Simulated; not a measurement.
Consider InSe (space group R3m, No. 160; a = 4.0369 Å, c = 24.9026 Å (hexagonal axes); layered, stacked along the Cartesian z axis).

(Cell as relaxed with PBE-D3(BJ).)

Levels (PAW, earlier PAW set): PBE-D3(BJ) (420 eV, scalar-relativistic without spin-orbit coupling); r2SCAN+rVV10 (500 eV, no spin-orbit coupling).

Each level relaxes its own structure.

```
base                 PBE-D3(BJ)  r2SCAN+rVV10
-------------------  ----------  ------------
volume per atom        29.29 Å³      29.44 Å³
lattice parameter a     4.037 Å       4.020 Å
band gap                0.30 eV       0.80 eV
```

The change: every In is replaced by Cd, then cell and atoms are relaxed.

| quantity | PBE-D3(BJ) | r2SCAN+rVV10 |
|---|---|---|
| shortest interatomic distance | 2.614 Å | ___ |
| c/a ratio | 5.244 | ___ |

What does r2SCAN+rVV10 give?


- shortest interatomic distance, r2SCAN+rVV10: 2.611 Å
- c/a ratio, r2SCAN+rVV10: 5.269

PBE-D3(BJ)'s shortest interatomic distance lies 0.003 Å above r2SCAN+rVV10's (0.1 %); PBE-D3(BJ)'s c/a ratio lies 0.025 below r2SCAN+rVV10's. Neither level is exact; r2SCAN+rVV10 is the comparison here, not a measurement.

No phonon test of stability was made. As relaxed here, CdSe is a hypothetical phase, not in the database extracts checked.
